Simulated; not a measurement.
Starting structure for the (100) surface of cubic CsSnI3 (a phase of room or higher temperature, not the 0 K ground state) in its 1x1 cell (cut with top plane Cs + I, bottom plane Cs + I), relaxed from an ideal cut (the real face may reconstruct), outermost plane spacing 3.14 Å in the ideal cut (one of several cuts of this face), with 1 Cs, 1 I a cell over the bulk's ratio.

```yaml
crystal:
  lattice:
    - [6.27647, 0.00000, 0.00000]
    - [0.00000, 6.27647, 0.00000]
    - [0.00000, 0.00000, 29.00000]
  atoms:
    - { symbol: Cs, position: [0.00000, 0.00000, 0.28357] }
    - { symbol: I, position: [0.50000, 0.50000, 0.28357] }
    - { symbol: I, position: [0.00000, 0.50000, 0.39179] }
    - { symbol: I, position: [0.50000, 0.00000, 0.39179] }
    - { symbol: Sn, position: [0.50000, 0.50000, 0.39179] }
    - { symbol: Cs, position: [0.00000, 0.00000, 0.50000] }
    - { symbol: I, position: [0.50000, 0.50000, 0.50000] }
    - { symbol: I, position: [0.00000, 0.50000, 0.60821] }
    - { symbol: I, position: [0.50000, 0.00000, 0.60821] }
    - { symbol: Sn, position: [0.50000, 0.50000, 0.60821] }
    - { symbol: Cs, position: [0.00000, 0.00000, 0.71643] }
    - { symbol: I, position: [0.50000, 0.50000, 0.71643] }
```

The numbers are results of PBE (plane waves to 420 eV, PAW), not measurements.

Model: 12-atom slab, Cs3I7Sn2, 12.6 Å thick at the start, 4x4x1 mesh, Fermi-Dirac 0.025 eV, dipole correction, all atoms relaxed; symmetry of the start imposed; no spin, no spin-orbit, no U.

Problem. Which atoms move most when this structure relaxes, how far, and what energy is gained?

Solution. the energy falls by 0.31 eV. Moves over a fifth of the largest (Å, atoms counted from 1):

| atom | Δx | Δy | Δz |
|---|---|---|---|
| Cs1 | 0.00 | 0.00 | 0.67 |
| Cs11 | 0.00 | 0.00 | -0.67 |

Path of the relaxation:

| step | E − E_final (eV) | largest force component (eV/Å) |
|---|---|---|
| 1 | 0.310 | 0.392 |
| 2 | 0.172 | 0.296 |
| 3 | 0.063 | 0.168 |
| 4 | 0.011 | 0.123 |
| 5 | 0.000 | 0.028 |
| 6 | 0.000 | 0.004 |
